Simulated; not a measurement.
Base system: KMgF3 in the cubic perovskite structure (space group Pm-3m, No. 221; a = 4.054 Å). Axes: x, y, z lie along the cube axes.

Method: PBE, PAW, cutoff 420 eV, scalar-relativistic without spin-orbit coupling.

Strains are applied to the cell and any free atomic positions relax.

One change was made to it. Results:

| quantity | base | after |
|---|---|---|
| energy relative to the base (free energy F) | 0 meV/atom | +1.8 meV/atom |
| pressure (mean of the normal stresses, compression positive) | 0.01 GPa | 1.30 GPa |

**Question.** Name the change that was made.
A) uniaxial strain ε_zz = −1.80 %
B) uniaxial strain ε_zz = −1.20 %
C) uniaxial strain ε_zz = −0.60 %

**Answer.** A, uniaxial strain ε_zz = −1.80 %. For comparison, the pressure in the other runs: uniaxial strain ε_zz = −0.60 % gives 0.42 GPa; uniaxial strain ε_zz = −1.20 % gives 0.84 GPa.

Whether these cells are dynamically stable was not tested.
